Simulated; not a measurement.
Base system: LaGaO3 (space group R-3c, No. 167; a = 5.5225 Å, c = 13.2735 Å (hexagonal axes)).

Level of theory: PBEsol, scalar-relativistic without spin-orbit coupling.

Base values:

| Item | Result |
|---|---|
| Volume per atom | 11.69 Å³ |
| Band gap | 3.70 eV |
| Gap character | indirect, from a point 0.86 of the way along Γ–S₀ to Γ |

Modification: a negative pressure, −1 GPa.

**Question.** What does the calculation give for the volume per atom after the change?

**Answer.** The volume per atom rises by 0.066 Å³ (11.69 Å³ → 11.75 Å³).

**Question.** Predict the new band gap.

**Answer.** The band gap falls by 0.06 eV to 3.64 eV.

**Question.** What does the calculation give for the gap character after the change?

**Answer.** The gap remains indirect, from a point 0.86 of the way along Γ–S₀ to Γ.

Load acts through the strain it causes; cell and atoms are relaxed under it. Whether these cells are dynamically stable was not tested.
